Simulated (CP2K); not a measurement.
Input and output of a self-consistent single point for Li₂Se (P1, 3 atoms in the cell) (CP2K)

Method: PBEsol, GPW, DZVP-MOLOPT-SR-GTH basis, GTH-PBE potentials (GTH_POTENTIALS) in CP2K.

Input as run:

```
&GLOBAL
  PROJECT li2se
  RUN_TYPE ENERGY_FORCE
  PRINT_LEVEL MEDIUM
&END GLOBAL
&FORCE_EVAL
  METHOD Quickstep
  STRESS_TENSOR ANALYTICAL
  &DFT
    BASIS_SET_FILE_NAME BASIS_MOLOPT
    POTENTIAL_FILE_NAME GTH_POTENTIALS
    &QS
      METHOD GPW
      EPS_DEFAULT 1E-10
    &END QS
    &MGRID
      CUTOFF 400
      REL_CUTOFF 50
      NGRIDS 5
    &END MGRID
    &SCF
      SCF_GUESS ATOMIC
      EPS_SCF 1E-7
      MAX_SCF 100
      ADDED_MOS 4
      &DIAGONALIZATION
        ALGORITHM STANDARD
      &END DIAGONALIZATION
      &MIXING
        METHOD BROYDEN_MIXING
        ALPHA 0.4
        NBUFFER 12
      &END MIXING
    &END SCF
    &KPOINTS
      SCHEME MONKHORST-PACK 8 8 8
    &END KPOINTS
    &XC
      &XC_FUNCTIONAL
        &PBE
          PARAMETRIZATION PBESOL
        &END PBE
      &END XC_FUNCTIONAL
    &END XC
    &PRINT
      &MO
        EIGENVALUES T
        OCCUPATION_NUMBERS T
        NDIGITS 8
        FILENAME mo
        &EACH
          QS_SCF 0
        &END EACH
        ADD_LAST NUMERIC
      &END MO
      &MULLIKEN ON
      &END MULLIKEN
    &END PRINT
  &END DFT
  &SUBSYS
    &CELL
      ABC 4.20876300 4.20876353 4.20876351
      ALPHA_BETA_GAMMA 60.00000193 59.99999616 59.99999631
      PERIODIC XYZ
    &END CELL
    &COORD
      SCALED
      Li       0.75429000     0.72934700     0.74489800
      Li       0.24983900     0.25350100     0.22973000
      Se      -0.00412900     0.01715200     0.02537200
    &END COORD
    &KIND Li
      BASIS_SET DZVP-MOLOPT-SR-GTH-q3
      POTENTIAL GTH-PBE-q3
    &END KIND
    &KIND Se
      BASIS_SET DZVP-MOLOPT-SR-GTH-q6
      POTENTIAL GTH-PBE-q6
    &END KIND
  &END SUBSYS
  &PRINT
    &FORCES ON
    &END FORCES
    &STRESS_TENSOR ON
    &END STRESS_TENSOR
  &END PRINT
&END FORCE_EVAL
```

Output, abridged:

```
 GLOBAL| Method name                                                        CP2K
 GLOBAL| Project name                                                      li2se
 GLOBAL| Run type                                                   ENERGY_FORCE

 CELL| Volume [angstrom^3]:                                            52.716735
 CELL| Vector a [angstrom]:       4.209     0.000     0.000   |a| =     4.208763
 CELL| Vector b [angstrom]:       2.104     3.645     0.000   |b| =     4.208764
 CELL| Vector c [angstrom]:       2.104     1.215     3.436   |c| =     4.208764
 CELL| Angle (b,c), alpha [degree]:                                    60.000002
 CELL| Angle (a,c), beta  [degree]:                                    59.999996
 CELL| Angle (a,b), gamma [degree]:                                    59.999996
 CELL| Numerically orthorhombic:                                              NO
 CELL| Periodicity                                                           XYZ

 DFT| Spin restricted Kohn-Sham (RKS) calculation                            RKS
 DFT| Multiplicity                                                             1
 DFT| Number of spin states                                                    1
 DFT| Charge                                                                   0
 DFT| XC density smoothing                                                  NONE
 DFT| XC derivatives                                                          PW

 QS| Method:                                                                 GPW
 QS| Density plane wave grid type                        NON-SPHERICAL FULLSPACE
 QS| Number of grid levels:                                                    5
 QS| Density cutoff [a.u.]:                                                200.0
 QS| Multi grid cutoff [a.u.]: 1) grid level                               200.0
   [... lines left out ...]
 BRILLOUIN| Wavefunction type                                            COMPLEX
 BRILLOUIN| List of Kpoints [2 Pi/Bohr]                                      256
 BRILLOUIN| Number           Weight            X              Y              Z
 BRILLOUIN|     1           0.00391       -0.43750       -0.43750       -0.43750
 BRILLOUIN|     2           0.00391       -0.43750       -0.43750       -0.31250
 BRILLOUIN|     3           0.00391       -0.43750       -0.43750       -0.18750
   [... 253 lines left out ...]
 *******************************************************************************

 Extrapolation method: initial_guess

 Re-scaling the density matrix to get the right number of electrons
                  # Electrons              Trace(P)               Scaling factor
                           12                12.000                        1.000

 Number of electrons:                                                         12
 Number of occupied orbitals:                                                  6
 Number of molecular orbitals:                                                10

 Number of orbital functions:                                                 25
 Number of independent orbital functions:                                     25
 SCF WAVEFUNCTION OPTIMIZATION

  Step     Update method      Time    Convergence         Total energy    Change
     1 NoMix/Diag. 0.40E+00      -     0.79066549       -24.5164453978 -2.45E+01
     2 Broy./Diag. 0.40E+00      -     0.07124585       -24.1857739264  3.31E-01
     3 Broy./Diag. 0.40E+00      -     0.04259235       -24.3291071991 -1.43E-01
     4 Broy./Diag. 0.40E+00      -     0.00648560       -24.3677216716 -3.86E-02
     5 Broy./Diag. 0.40E+00      -     0.00023495       -24.3634006135  4.32E-03
     6 Broy./Diag. 0.40E+00      -     0.00029729       -24.3651692039 -1.77E-03
     7 Broy./Diag. 0.40E+00      -     0.00003974       -24.3654209768 -2.52E-04
     8 Broy./Diag. 0.40E+00      -     0.00001382       -24.3653796789  4.13E-05
     9 Broy./Diag. 0.40E+00      -     0.00000579       -24.3653947731 -1.51E-05
    10 Broy./Diag. 0.40E+00      -     0.00000057       -24.3653916820  3.09E-06
    11 Broy./Diag. 0.40E+00      -     0.00000055       -24.3653909487  7.33E-07
    12 Broy./Diag. 0.40E+00      -     0.00000001       -24.3653910838 -1.35E-07
  *** SCF run converged in    12 steps ***

  Electronic density on regular grids:        -11.9999999995        0.0000000005
  Core density on regular grids:               11.9999999978       -0.0000000022
  Total charge density on r-space grids:       -0.0000000017
  Total charge density g-space grids:          -0.0000000017

  Overlap energy of the core charge distribution:               0.00000000001830
  Self energy of the core charge distribution:                -32.60683916680415
  Core Hamiltonian energy:                                      5.21299557751120
  Hartree energy:                                               8.71753614380437
  Exchange-correlation energy:                                 -5.68908363833544

  Total energy:                                               -24.36539108380572

                     Mulliken Population Analysis

 #  Atom  Element  Kind  Atomic population                           Net charge
       1     Li       1          2.662896                              0.337104
       2     Li       1          2.665647                              0.334353
       3     Se       2          6.671457                             -0.671457
 # Total charge                             12.000000                  0.000000

 ENERGY| Total FORCE_EVAL ( QS ) energy [hartree]            -24.365391102593449

 FORCES| Atomic forces [hartree/bohr]
 FORCES|   Atom     x               y               z               |f|
 FORCES|      1  1.70232373E-03  7.30901770E-03  2.20013541E-03   7.82050137E-03
 FORCES|      2  6.72553401E-03  3.94245812E-03  5.92046053E-03   9.78915914E-03
 FORCES|      3 -8.42722253E-03 -1.12515130E-02 -8.12086038E-03   1.62346235E-02
 FORCES| Sum     6.35197180E-07 -3.72279810E-08 -2.64443373E-07
 FORCES| Total atomic force                                       6.89051288E-07

 STRESS| Analytical stress tensor [bar]
 STRESS|                        x                   y                   z
 STRESS|      x        1.70791858858E+04   6.70244872780E+03   4.07115173691E+03
 STRESS|      y        6.70244872780E+03   1.51058022284E+04  -2.90007741852E+03
 STRESS|      z        4.07115173691E+03  -2.90007741852E+03   1.13212222131E+04
 STRESS| 1/3 Trace                                             1.45020701091E+04
```

The run converged in 12 iterations.

The starting cell comes from a database of computed structures (which also holds hypothetical and non-ambient phases and stackings), without a prior relaxation at this level. Its atoms were displaced at random from the sites of space group no. 225. Values carry the incompleteness of an atom-centred basis. The potentials were made for another functional than the one used.

Cost on one core of a shared machine: roughly 60 s.
